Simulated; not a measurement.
H on the 1x1 (001) surface of TaAs (cut with top plane As), one in a 1x1 cell, energies for each (12.0 Å²). Energies are against ½ H2(g), without zero-point or thermal terms; each row is named by its start (#2, #3: further inequivalent places of a kind).

Host crystal: TaAs, a metal or without a clear band gap (PBE).

Level of theory: PBE (plane waves to 420 eV, PAW).

Model: 7-atom slab (Ta3As4, As on both faces) plus the H, 8.9 Å thick at the start under the adsorbate (thin: gaps and levels are the slab's own), 8x8x1 mesh, Fermi-Dirac 0.1 eV, dipole correction, 3 atoms held, the rest relaxed; each run with such symmetry as its start has (Pmm2 for all four, so H cannot drift sideways and a site need not be a minimum); no spin, no spin-orbit, no U, no dispersion correction.

A negative adsorption energy means that the adsorbate is more stable on the surface than in its reference. Heights count from the host atoms within 0.3 Å of the top one.

| starting site | E_ads (eV) | height (Å) | nearest host atom (Å) | bonded to | Δ work function (eV) | lateral drift (Å) |
|---|---|---|---|---|---|---|
| top As | 0.24 | 1.53 | As 1.53 | As | -1.24 | 0.0 |
| over Ta at depth 1.0 Å | 0.28 | 0.85 | Ta 1.82 | Ta | -0.14 | 0.0 |
| bridge As-As (span 3.5 Å) | 1.24 | 0.68 | As 1.86 | 2 As + 2 Ta | -0.87 | 0.0 |
| bridge As-As (span 3.5 Å) #2 | 1.28 | 0.66 | As 1.85 | 2 As + 2 Ta | -0.92 | 0.0 |
